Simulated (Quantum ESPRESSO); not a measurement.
**Input and output of a self-consistent single point for ZnP (P6_3mc, 4 atoms in the cell) (Quantum ESPRESSO)**

Method of the run: PBEsol, GBRV 1.5 ultrasoft (PBESOL) pseudopotentials (plane waves; Quantum ESPRESSO 7.5).

Input as run:

```fortran
&CONTROL
    calculation = 'scf',
    prefix = 'pwscf',
    outdir = './work',
    pseudo_dir = './',
    tprnfor = .true.,
    tstress = .true.,
/
&SYSTEM
    ibrav = 4,
    celldm(1) = 6.8685120717,
    celldm(3) = 1.902260427031,
    nat = 4,
    ntyp = 2,
    ecutwfc = 50,
    ecutrho = 250,
    occupations = 'smearing',
    smearing = 'gaussian',
    degauss = 0.0147,
/
&ELECTRONS
    conv_thr = 1.0d-10,
    mixing_beta = 0.7,
/
ATOMIC_SPECIES
Zn    65.3800  zn_pbesol_v1.uspp.F.UPF
P     30.9738  p_pbesol_v1.5.uspp.F.UPF
ATOMIC_POSITIONS {angstrom}
Zn    0.0000000000    2.0984719647    2.4603026688
Zn    1.8173300306    1.0492359823    5.9173376688
P     0.0000000000    2.0984719647    0.1324735812
P     1.8173300306    1.0492359823    3.5895085812
K_POINTS {automatic}
10 10 5  0 0 0
```

The program printed (abridged):

```
     G-vector sticks info
     --------------------
     sticks:   dense  smooth     PW     G-vecs:    dense   smooth      PW
     Sum         817     649    199                35597    25547    4057

     bravais-lattice index     =            4
     lattice parameter (alat)  =       6.8685  a.u.
     unit-cell volume          =     533.8123 (a.u.)^3
     number of atoms/cell      =            4
     number of atomic types    =            2
     number of electrons       =        50.00
     number of Kohn-Sham states=           30
     kinetic-energy cutoff     =      50.0000  Ry
     charge density cutoff     =     250.0000  Ry
     scf convergence threshold =      1.0E-10
     mixing beta               =       0.7000
     number of iterations used =            8  plain     mixing
     Exchange-correlation= SLA  PW   PSX  PSC
                           (   1   4  10   8   0   0   0)

     crystal axes: (cart. coord. in units of alat)
               a(1) = (   1.000000   0.000000   0.000000 )
               a(2) = (  -0.500000   0.866025   0.000000 )
               a(3) = (   0.000000   0.000000   1.902260 )

     reciprocal axes: (cart. coord. in units 2 pi/alat)
               b(1) = (  1.000000  0.577350 -0.000000 )
               b(2) = (  0.000000  1.154701  0.000000 )
               b(3) = (  0.000000 -0.000000  0.525690 )

     ./zn_pbesol_v1.uspp.F.UPF
     Pseudo is Ultrasoft, Zval = 20.0
     Using radial grid of  943 points,  6 beta functions with:
     Q(r) pseudized with  8 coefficients,  rinner =    1.100   1.100   1.100
                                                       1.100   1.100

     ./p_pbesol_v1.5.uspp.F.UPF
     Pseudo is Ultrasoft + core correction, Zval =  5.0
     Using radial grid of  903 points,  6 beta functions with:
     Q(r) pseudized with  8 coefficients,  rinner =    1.300   1.300   1.300
                                                       1.300   1.300

     atomic species   valence    mass     pseudopotential
     Zn               20.00    65.38000     Zn( 1.00)
     P                 5.00    30.97380     P ( 1.00)

     12 Sym. Ops. (no inversion) found ( 6 have fractional translation)

   Cartesian axes

     site n.     atom                  positions (alat units)
         1        Zn     tau(   1) = (   0.0000000   0.5773503   0.6769004  )
         2        Zn     tau(   2) = (   0.5000000   0.2886751   1.6280306  )
         3        P      tau(   3) = (   0.0000000   0.5773503   0.0364473  )
         4        P      tau(   4) = (   0.5000000   0.2886751   0.9875775  )

     number of k points=    42  Gaussian smearing, width (Ry)=  0.0147
                       cart. coord. in units 2pi/alat
        k(    1) = (   0.0000000   0.0000000   0.0000000), wk =   0.0040000
        k(    2) = (   0.0000000   0.0000000   0.1051381), wk =   0.0080000
        k(    3) = (   0.0000000   0.0000000   0.2102762), wk =   0.0080000
   [... 39 lines left out ...]

     Dense  grid:    35597 G-vectors     FFT dimensions: (  36,  36,  72)

     Smooth grid:    25547 G-vectors     FFT dimensions: (  32,  32,  60)

     Initial potential from superposition of free atoms

     starting charge      49.9994, renormalised to      50.0000

     Self-consistent Calculation

     iteration #  1     ecut=    50.00 Ry     beta= 0.70
     Davidson diagonalization with overlap
     ethr =  1.00E-02,  avg # of iterations =  3.9

     Threshold (ethr) on eigenvalues was too large:
     Diagonalizing with lowered threshold

     Davidson diagonalization with overlap
     ethr =  4.27E-04,  avg # of iterations =  2.0

     total energy              =    -953.29477189 Ry
     estimated scf accuracy    <       0.21178529 Ry

     iteration #  2     ecut=    50.00 Ry     beta= 0.70
     Davidson diagonalization with overlap
     ethr =  4.24E-04,  avg # of iterations =  3.0

     total energy              =    -953.33408799 Ry
     estimated scf accuracy    <       0.40819668 Ry

     iteration #  3     ecut=    50.00 Ry     beta= 0.70
     Davidson diagonalization with overlap
     ethr =  4.24E-04,  avg # of iterations =  2.0

     total energy              =    -953.40614542 Ry
     estimated scf accuracy    <       0.00217153 Ry

   [... 4 blocks of this kind left out ...]

     iteration #  8     ecut=    50.00 Ry     beta= 0.70
     Davidson diagonalization with overlap
     ethr =  3.48E-11,  avg # of iterations =  4.3

     total energy              =    -953.40701695 Ry
     estimated scf accuracy    <          1.6E-09 Ry

     iteration #  9     ecut=    50.00 Ry     beta= 0.70
     Davidson diagonalization with overlap
     ethr =  3.15E-12,  avg # of iterations =  3.5

     End of self-consistent calculation

          k = 0.0000 0.0000 0.0000 (  3239 PWs)   bands (ev):

  -118.3087-118.3087 -72.6274 -72.6274 -72.6273 -72.6273 -72.6012 -72.6011
    -4.5236  -3.3828   0.0683   0.1994   0.1994   0.2597   0.2597   0.4604
     0.4604   0.5021   0.5021   0.5621   1.3038   7.1166   7.8617   7.8617
     8.7699   8.7699   9.6333  12.0660  12.9587  13.4703

          k = 0.0000 0.0000 0.1051 (  3191 PWs)   bands (ev):

  -118.3087-118.3086 -72.6273 -72.6273 -72.6273 -72.6273 -72.6011 -72.6009
    -4.4386  -3.5265   0.0715   0.2044   0.2044   0.2532   0.2532   0.3442
     0.4650   0.4650   0.4989   0.4989   1.8872   6.0929   7.9363   7.9363
     8.6675   8.6675  10.7344  12.1214  12.8681  13.5640

   [... 40 blocks of this kind left out ...]

     the Fermi energy is     6.9284 ev

!    total energy              =    -953.40701695 Ry
     estimated scf accuracy    <          9.6E-11 Ry
     smearing contrib. (-TS)   =      -0.00301864 Ry
     internal energy E=F+TS    =    -953.40399831 Ry

     The total energy is F=E-TS. E is the sum of the following terms:
     one-electron contribution =    -913.33521868 Ry
     hartree contribution      =     468.13649950 Ry
     xc contribution           =     -94.99340247 Ry
     ewald contribution        =    -413.21187666 Ry

     convergence has been achieved in   9 iterations

     Forces acting on atoms (cartesian axes, Ry/au):

     atom    1 type  1   force =     0.00000000    0.00000000   -0.00075851
     atom    2 type  1   force =     0.00000000    0.00000000   -0.00075851
     atom    3 type  2   force =     0.00000000    0.00000000    0.00075851
     atom    4 type  2   force =     0.00000000    0.00000000    0.00075851

     Total force =     0.001517     Total SCF correction =     0.000003

          total   stress  (Ry/bohr**3)                   (kbar)     P=      -38.65
  -0.00025521  -0.00000000  -0.00000000          -37.54       -0.00       -0.00
  -0.00000000  -0.00025521   0.00000000           -0.00      -37.54        0.00
  -0.00000000  -0.00000000  -0.00027786           -0.00       -0.00      -40.87

   JOB DONE.
```

The run converged in 9 iterations.

The starting cell comes from a database of computed structures (which also holds hypothetical and non-ambient phases and stackings), without a prior relaxation at this level. With a pressure of about -4 GPa the cell is away from its equilibrium volume at this level. The run gives no clean gap (levels at the Fermi energy touch, overlap or are partly filled at this smearing), which alone does not show that the compound is a metal.

Cost on one core of a shared machine: roughly 60 s.
